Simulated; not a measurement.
Worked example: self-consistent single point of ScIn₃ (Pm-3m, 4 atoms in the cell) in the unnamed code.

Method of the run: PBEsol with spin-orbit coupling, PAW files made with PBE (plane waves; the unnamed code).

```
CELL_PARAMETERS angstrom
      4.49569     0.00000     0.00000
      0.00000     4.49569     0.00000
      0.00000     0.00000     4.49569
ATOMIC_POSITIONS crystal
  Sc 0.00000 0.00000 0.00000
  In 0.00000 0.50000 0.50000
  In 0.50000 0.00000 0.50000
  In 0.50000 0.50000 0.00000
```

Reference input (self-consistent single point, DFT, PBEsol, plane waves, PAW files made with PBE): kpoints.mp_grid.grid = 6 6 6; hamiltonian.xc = pbesol; hamiltonian.pseudopotentials = {kind: paw} (the program's default PAW files); scf.occupations.method = fermi_dirac; scf.occupations.width = 0.0073 Ry. This run's input differs from it in these lines:

Unnamed-code input:
```diff
@@ -15,3 +15,6 @@
   xc: pbesol
-  pseudopotentials: { paw: { folder: ./paw }, kind: paw }
+  pseudopotentials: { paw: { folder: ./paw }, kind: paw_fr }
+magnetization:
+  noncollinear: true
+  spin_orbit: true
 scf:
```

The program printed (abridged):

```
SCF iter   1: F=—  HF=-18695.978330 eV  |F-HF|=—  |Δ(HF+E_count)|=         —  Δρ=4.66e-2  dr2=5.11e0  dr2_m=0.00e0 (ungated)  ethr=3.10e-3  |M|=0.00e0 ∫|m|=0.00e0 μB  |m|>n=0.0e0 m-floor=0.0e0 τ_xc=0.0e0  β_m=0.30  ⟨swp⟩=6.2  Hψ=2738  notcnv=0  defer=4
all-band conjugate gradients solve this SCF's bands
preconditioner: auto → Kerker (q_TF=auto, 2.470 Å⁻¹)
spin=Noncollinear: Kerker preconditioning applied to the charge; magnetization (m_x, m_y, m_z) channels mix plain (no charge-response kernel on spin).
   [... lines left out ...]
SCF iter   8: F=—  HF=-18694.991682 eV  |F-HF|=—  |Δ(HF+E_count)|=   4.85e-7  Δρ=1.57e-5  dr2=4.36e-7  dr2_m=0.00e0 (ungated)  ethr=3.68e-8  |M|=0.00e0 ∫|m|=0.00e0 μB  |m|>n=0.0e0 m-floor=0.0e0 τ_xc=0.0e0  β_m=0.98  ⟨swp⟩=2.0  Hψ=658  notcnv=0
SCF iter   9: F=-18694.991681 eV  HF=-18694.991681 eV  |F-HF|=1.96e-10  |Δ(HF+E_count)|=   7.18e-8  Δρ=7.40e-7  dr2=5.48e-10  dr2_m=0.00e0 (ungated)  ethr=2.00e-10  |M|=0.00e0 ∫|m|=0.00e0 μB  |m|>n=0.0e0 m-floor=0.0e0 τ_xc=0.0e0  ⟨swp⟩=5.4  Hψ=2131  notcnv=0
SCF 1 converged in 9 iterations: F = -18694.991681 eV  dr2 = 5.48e-10
Magnetization: |M| = 0.0000 μB,  M = (+0.0000, +0.0000, +0.0000) μB
Absolute magnetization: 0.0000 μB (∫|m|)
  site 0: m = (+0.0000, +0.0000, +0.0000) μB, |m| = 0.0000 μB  (R = 1.31 Å)
  site 1: m = (+0.0000, +0.0000, +0.0000) μB, |m| = 0.0000 μB  (R = 1.31 Å)
  site 2: m = (+0.0000, +0.0000, +0.0000) μB, |m| = 0.0000 μB  (R = 1.31 Å)
  site 3: m = (+0.0000, +0.0000, +0.0000) μB, |m| = 0.0000 μB  (R = 1.31 Å)
Free energy (F): -18694.991681 eV
Internal energy: -18694.940710 eV  (E = F + TS)
E sigma→0 (E₀):  -18694.966196 eV
Entropy (-TS):   -0.050971 eV (-12.743 meV/atom)
Fermi energy:    11.823426 eV
--- Forces (eV/Å), atoms counted from 1 ---
  atom   1  Sc    -0.00000000    -0.00000000    -0.00000000
   [... zero for the other atoms too ...]
--- Stress (GPa, compression-positive) ---
       -1.803952      -0.000000       0.000000
        0.000000      -1.803952      -0.000000
        0.000000      -0.000000      -1.803952
  P = ⅓ Tr σ = -1.8040 GPa (-18.040 kbar)
  The stress holds the Pulay correction. Without it, at fixed plane waves, as pw.x and ABINIT print it: P = -1.8391 GPa
```

The run converged in 9 iterations. Against the reference run the pressure moves little (-1.70 to -1.80 GPa).

The starting cell comes from a database of computed structures (which also holds hypothetical and non-ambient phases and stackings), without a prior relaxation at this level. The unnamed code's pressure includes its estimate of the finite-basis (Pulay) stress.
